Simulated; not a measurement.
## Step by step: formation energy of TiFe (CsCl type, Pm-3m) from the elements

This concerns the formation energy of TiFe (CsCl type, Pm-3m) from the elements. Reaction: Ti (hcp) + Fe (bcc) → TiFe (CsCl type). A negative value means that the right-hand side lies lower. The value is per atom of the solid.

TiFe (CsCl type, Pm-3m), 2 atoms in the cell; spin state with PBE: no moments. Conventional cell: a = b = c = 2.954 Å, α = β = γ = 90.00°.

Fe (bcc, Im-3m), 1 atom in the cell; spin state with PBE: net moment 2.2 μB a cell.

The program with PAW potentials; structures come from PBE relaxations, nuclei static, no net charge. The program runs with its default PAW set. Other levels take these structures, unless marked own geometry. A dispersion term (D3(BJ), or D4 for r2SCAN) was computed beside these levels and is taken off wherever the name lacks it. No search over spin orders was made beyond those shown. The state moves with the level: Fe (bcc) has a net moment of 2.6 μB with r2SCAN (own geometry) and 2.2 μB with PBE.

Total energies of the cells in eV, at zero smearing width. They compare only within one column; the weights balance every element.

```
cell              atoms  weight          PBE  r2SCAN (own geometry)
----------------  -----  ------  -----------  ---------------------
TiFe (CsCl type)      2      +2  -6981.00644            -6990.73453
Ti (hcp)              2      −1  -4999.33129            -5008.73754
Fe (bcc)              1      −2  -4480.48514            -4485.89232
```

PBE: 2 × (-6981.00644) − (-4999.33129) − 2 × (-4480.48514) = -1.711 eV; dividing by 4 atoms gives -0.43 eV/atom.

r2SCAN (own geometry): 2 × (-6990.73453) − (-5008.73754) − 2 × (-4485.89232) = -0.947 eV; dividing by 4 atoms gives -0.24 eV/atom.

What follows from the PBE value: A formula unit of TiFe has 2 atoms, so it forms with -0.4278 × 2 = -0.856 eV, or -82.6 kJ/mol at 96.485 kJ/mol per eV.
